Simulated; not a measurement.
Defect migration in polar orthorhombic ZrO2 with all lengths changed by -1 %: interstitial H, charge state +1. These are PBE, PAW (plane waves to 420 eV) values and carry that method's errors.

Cell of 96 host sites held at the strained lattice (strain from the relaxed PBE one, atoms relaxed); the Γ point alone; Fermi-Dirac width 0.01 eV, spin-restricted; finite-size errors left in. Energies are static. The host's phase is taken as given; its stability against other phases was not computed. The charge state is imposed; whether it is stable for some Fermi level was not computed. Sites that were not tried may lie lower.

Barriers: single points on a 2×2×2 k-point mesh shifted by half a step at the bands' geometries.

Relaxed starting cell (atoms counted from 1):

```
Zr32HO64
1.0
   10.54110     0.00000     0.00000
    0.00000    10.09394     0.00000
    0.00000     0.00000    10.15385
Zr O H
32 64 1
Direct
  0.26861   0.36970   0.12890
  0.26475   0.36661   0.62958
  0.26838   0.86865   0.12993
  0.26568   0.86703   0.62889
  0.76517   0.36691   0.12953
  0.76366   0.36606   0.62999
  0.75839   0.86312   0.13272
  0.76317   0.86599   0.62872
  0.48388   0.36707   0.38034
  0.48415   0.36582   0.87859
  0.48358   0.86752   0.38101
  0.48355   0.86669   0.87905
  0.98350   0.36926   0.38250
  0.98338   0.36754   0.87754
  0.98348   0.86858   0.38137
  0.98372   0.86188   0.86775
  0.23398   0.13421   0.38027
  0.23418   0.13392   0.88019
  0.23353   0.63595   0.37812
  0.23414   0.63375   0.87984
  0.73404   0.13408   0.38027
  0.73413   0.13401   0.87895
  0.73389   0.63319   0.38063
  0.73313   0.63357   0.88032
  0.02066   0.15037   0.13303
  0.01514   0.13430   0.62997
  0.01426   0.63289   0.12965
  0.01600   0.63302   0.62672
  0.51656   0.13524   0.13014
  0.51478   0.13439   0.62994
  0.51407   0.63331   0.13052
  0.51456   0.63358   0.63010
  0.43531   0.46461   0.06062
  0.43390   0.46393   0.56291
  0.43582   0.96562   0.06206
  0.43403   0.96438   0.56272
  0.93440   0.46383   0.06133
  0.93314   0.46387   0.56311
  0.94244   0.96224   0.07042
  0.93425   0.96295   0.56553
  0.31559   0.46635   0.31102
  0.31439   0.46480   0.81264
  0.31533   0.96529   0.31270
  0.31453   0.96438   0.81254
  0.81501   0.46552   0.31163
  0.81391   0.46327   0.81361
  0.81378   0.96403   0.31363
  0.81593   0.96293   0.81477
  0.06394   0.03895   0.31162
  0.06487   0.03566   0.81322
  0.06375   0.53885   0.31249
  0.06470   0.53717   0.81171
  0.56530   0.03600   0.31132
  0.56565   0.03646   0.81275
  0.56448   0.53647   0.31234
  0.56467   0.53640   0.81243
  0.18278   0.03932   0.06525
  0.18370   0.03614   0.56145
  0.18506   0.54064   0.06362
  0.18371   0.53566   0.56008
  0.68984   0.03594   0.06283
  0.68397   0.03646   0.56268
  0.68512   0.53753   0.06368
  0.68398   0.53616   0.56210
  0.13394   0.27430   0.25598
  0.13258   0.26941   0.75569
  0.13210   0.77390   0.25392
  0.13227   0.76950   0.75378
  0.63403   0.27041   0.25562
  0.63227   0.27011   0.75539
  0.63209   0.76935   0.25685
  0.63283   0.77044   0.75650
  0.11985   0.27667   0.00504
  0.11562   0.27025   0.50573
  0.11219   0.77609   0.00571
  0.11628   0.77054   0.50464
  0.61808   0.27009   0.00514
  0.61541   0.26986   0.50566
  0.61384   0.76956   0.00672
  0.61546   0.77017   0.50627
  0.36755   0.23045   0.00549
  0.36541   0.23059   0.50561
  0.36489   0.73156   0.00547
  0.36551   0.73048   0.50534
  0.86992   0.22713   0.00656
  0.86557   0.23043   0.50629
  0.86511   0.73532   0.00392
  0.86584   0.73085   0.50429
  0.38378   0.23154   0.25515
  0.38249   0.23040   0.75555
  0.38313   0.73219   0.25541
  0.38238   0.73053   0.75546
  0.88389   0.23346   0.25715
  0.88224   0.23005   0.75574
  0.88322   0.73266   0.25408
  0.88140   0.72705   0.75210
  0.01301   0.90593   0.09976
```
Cell charge +1.

End state 1 differs by these moves (Å; atoms that move under 0.08 Å are left out):

| atom | element | Δx | Δy | Δz |
|---|---|---|---|---|
| 3 | Zr | 0.08 | -0.15 | 0.04 |
| 7 | Zr | 0.09 | 0.04 | -0.03 |
| 25 | Zr | -0.15 | -0.06 | 0.03 |
| 39 | O | 0.00 | 0.05 | -0.11 |
| 57 | O | -0.02 | -0.11 | -0.02 |
| 73 | O | -0.05 | -0.11 | 0.01 |
| 75 | O | 0.08 | -0.02 | -0.01 |
| 83 | O | 0.06 | -0.07 | 0.00 |
| 85 | O | -0.07 | 0.06 | 0.02 |
| 97 | H | 0.98 | 0.65 | -0.57 |

Q: What is the computed forward and backward barriers to end state 1 (PBE, PAW)?

A: forward 0.40 eV, backward 0.20 eV; at the saddle point atom 97 has neighbours O at 1.21, O at 1.25, O at 2.17; Zr at 2.10 Å. The saddle point's order was not checked.
